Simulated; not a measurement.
# SrZrO3, pressure series

The parent structure is SrZrO3 (space group P4mm, No. 99; a = 4.111 Å, c = 4.192 Å; a cell from a computed database, its experimental status unchecked).

Cell and atoms are relaxed at each pressure.

Computed with PBEsol/PAW, no spin-orbit coupling.

| pressure (GPa) | volume per atom (Å³/atom) |
|---|---|
| -2 | 14.378 |
| -1 | 14.271 |
| 0 | 14.171 |
| 0.3 | 14.143 |
| 0.7 | ? |
| 3 | 13.895 |
| 5 | 13.729 |
| 7.5 | 13.535 |

### Question
Fit the third-order Birch–Murnaghan form P(V) = (3B₀/2)[(V₀/V)^(7/3) − (V₀/V)^(5/3)]·[1 + (3/4)(B₀′ − 4)((V₀/V)^(2/3) − 1)] (squares taken in P) to the rows shown and predict the withheld row.

### Answer
Least squares on the printed values gives V₀ = 14.172 Å³/atom, B₀ = 144 GPa, B₀′ = 5.3; this predicts 14.104 Å³/atom, and the run gives 14.106 Å³/atom, 0.002 higher.

Load acts through the strain it causes; cell and atoms are relaxed under it. No phonon test of stability was made. Competing high-pressure phases were not computed.
